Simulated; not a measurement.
Crystal: layered BN (P6_3/mmc, 4 atoms a cell, 9.1 Å³ an atom), stacked with boron above boron, unlike ordinary hexagonal BN, where boron sits above nitrogen; planes in its conventional cell.

Computed with r2SCAN (plane waves, PAW).

The gap is the functional's own. No spin-orbit coupling. Mid-gap values are interpolated on the energy grid.

```csv
plane,area of the cell (Å²),mid-gap κ (1/Å),largest κ in the gap (1/Å)
(001),5.4,0.42,0.46
(100),16.7,___,___
(110),28.9,___,___
```

Question: The slowest decay depends on the direction. Supply the withheld values.

Answer: 
- (100), mid-gap κ (1/Å): 0.34
- (100), largest κ in the gap (1/Å): 0.34
- (110), mid-gap κ (1/Å): 0.33
- (110), largest κ in the gap (1/Å): 0.33
